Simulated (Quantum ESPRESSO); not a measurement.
Quantum ESPRESSO run on Zr₂HC (P1, 4 atoms in the cell): self-consistent single point.

Level of theory: PBEsol, GBRV 1.5 ultrasoft (PBESOL) pseudopotentials (plane waves; Quantum ESPRESSO).

The change in words: atoms moved at random. Reference geometry:
```
CELL_PARAMETERS angstrom
      3.34191     0.00000     0.00000
     -1.67095     2.89418     0.00000
      0.00000     0.00000     5.46510
ATOMIC_POSITIONS crystal
  Zr 0.00000 0.00000 0.76577
  Zr 0.33333 0.66667 0.23473
  H  0.00000 0.00000 0.38768
  C  0.66667 0.33333 0.99582
```

Reference input (self-consistent single point, DFT, PBEsol, plane waves, GBRV 1.5 ultrasoft (PBESOL) pseudopotentials): ecutwfc = 40 Ry; ecutrho = 320 Ry; occupations = smearing; smearing = fd; degauss = 0.0073499 Ry; potentials = {Zr: zr_pbesol_v1.uspp.F.UPF, H: h_pbesol_v1.4.uspp.F.UPF, C: c_pbesol_v1.2.uspp.F.UPF}; K_POINTS = automatic 13 13 7 0 0 0; conv_thr = 1e-10 Ry. This run's input differs from it in these lines:

```diff
@@ -26,6 +26,6 @@
 ATOMIC_POSITIONS crystal
-Zr    0.00000000    0.00000000    0.76577000
-Zr    0.33333333    0.66666667    0.23473000
-H     0.00000000    0.00000000    0.38768000
-C     0.66666667    0.33333333    0.99582000
+Zr    0.01394800    0.00016300    0.75619500
+Zr    0.33779300    0.65528700    0.23198500
+H     0.01348900    0.02424700    0.38895400
+C     0.63476900    0.32030300    1.00686600
 K_POINTS automatic
@@ -33,4 +33,4 @@
 CELL_PARAMETERS angstrom
-   3.34191002     0.00000000     0.00000000
-  -1.67095501     2.89417898     0.00000000
+   3.34191000     0.00000000     0.00000000
+  -1.67095500     2.89417900     0.00000000
    0.00000000     0.00000000     5.46510000
```

The program printed (abridged):

```
     Self-consistent Calculation

     iteration #  1     ecut=    40.00 Ry     beta= 0.70

     negative rho (up, down):  1.226E-01 0.000E+00

     total energy              =    -210.57961173 Ry
     estimated scf accuracy    <       0.94256551 Ry

     iteration #  2     ecut=    40.00 Ry     beta= 0.70

     negative rho (up, down):  1.226E-01 0.000E+00

     total energy              =    -210.35156642 Ry
     estimated scf accuracy    <       4.47462309 Ry

     iteration #  3     ecut=    40.00 Ry     beta= 0.70

     negative rho (up, down):  1.228E-01 0.000E+00

     total energy              =    -211.04845845 Ry
     estimated scf accuracy    <       0.32859044 Ry

   [... 9 blocks of this kind left out ...]

     iteration # 13     ecut=    40.00 Ry     beta= 0.70

     negative rho (up, down):  1.244E-01 0.000E+00

     total energy              =    -211.10677608 Ry
     estimated scf accuracy    <          1.2E-10 Ry

     iteration # 14     ecut=    40.00 Ry     beta= 0.70

     negative rho (up, down):  1.244E-01 0.000E+00
     End of self-consistent calculation

     Number of k-points >= 100: set verbosity='high' to print the bands.

     the Fermi energy is    13.4646 ev

!    total energy              =    -211.10677608 Ry
     estimated scf accuracy    <          6.2E-12 Ry
     smearing contrib. (-TS)   =      -0.00635784 Ry
     internal energy E=F+TS    =    -211.10041824 Ry

     convergence has been achieved in  14 iterations

     negative rho (up, down):  1.244E-01 0.000E+00

     Forces acting on atoms (cartesian axes, Ry/au):

     atom    1 type  1   force =    -0.02607745   -0.00924771    0.03819685
     atom    2 type  1   force =    -0.03044822    0.01722177    0.00223112
     atom    3 type  2   force =     0.00131868   -0.01729609   -0.00414698
     atom    4 type  3   force =     0.05520699    0.00932203   -0.03628099

     Total force =     0.090677     Total SCF correction =     0.000008

     negative rho (up, down):  1.244E-01 0.000E+00
          total   stress  (Ry/bohr**3)                   (kbar)     P=      -36.15
  -0.00032231  -0.00003042  -0.00003346          -47.41       -4.47       -4.92
  -0.00003042  -0.00019169  -0.00001410           -4.47      -28.20       -2.07
  -0.00003346  -0.00001410  -0.00022314           -4.92       -2.07      -32.82

   JOB DONE.
```

The run converged in 14 iterations. Against the reference run the free energy goes up by 44.9 meV/atom, the pressure goes from -4.06 to -3.61 GPa and the largest force goes from 0.264 to 1.715 eV/Å. The full log also holds: “c_bands:  1 eigenvalues not converged”.

The starting cell comes from a database of computed structures (which also holds hypothetical and non-ambient phases and stackings), without a prior relaxation at this level. For this run, on top of that: atoms moved at random. With a pressure of about -4 GPa the cell is away from its equilibrium volume at this level. Forces in this geometry exceed 1 eV/Å.

Cost on one core of a shared machine: roughly 5 min.
